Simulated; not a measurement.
The reference is GaN in the wurtzite structure (space group P6_3mc, No. 186).

```
CELL_PARAMETERS angstrom
      3.18312     0.00000     0.00000
     -1.59156     2.75667     0.00000
      0.00000     0.00000     5.18363
ATOMIC_POSITIONS crystal
  Ga 0.66667 0.33333 0.00099
  Ga 0.33333 0.66667 0.50099
  N  0.66667 0.33333 0.62421
  N  0.33333 0.66667 0.12421
```

All numbers come from r2SCAN, PAW, 500 eV (no spin-orbit coupling).

Before the change:

Lattice parameter a: 318.3 pm
c/a ratio: 1.628

Now apply this change: full substitution Ga → Ge, then cell and atoms are relaxed.

Tabulated Pauling electronegativity and covalent radius: Ga 1.81, 1.22 Å; Ge 2.01, 1.20 Å.

Q: Estimate the effect on the lattice parameter a.

A: The lattice parameter a falls by 12.7 pm (318.3 pm → 305.6 pm).

Q: How does this affect the c/a ratio?

A: The c/a ratio grows by 0.5522, from 1.628 to 2.181.

Stability against distortions was not tested. As relaxed here, GeN is a hypothetical phase, not in the database extracts checked. All final runs are without spin polarisation. GeN changed shape or symmetry markedly on relaxing and may have left the parent's structure type.
